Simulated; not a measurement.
System: TiRh (P4/mmm, No. 123). Method: PBE (PAW).

Settings: plane-wave cutoff 500 eV, no spin polarisation, scalar-relativistic PAW data made under PBE.

Computed at the level's own relaxed cell.

Task: What does this level give for the equilibrium volume per atom, lattice constant a and c axis length?

Result: 
- equilibrium volume per atom: 15.00 Å³/atom
- lattice constant a: 2.966 Å
- c axis length: 3.409 Å

Static lattice: no zero-point or thermal effects.
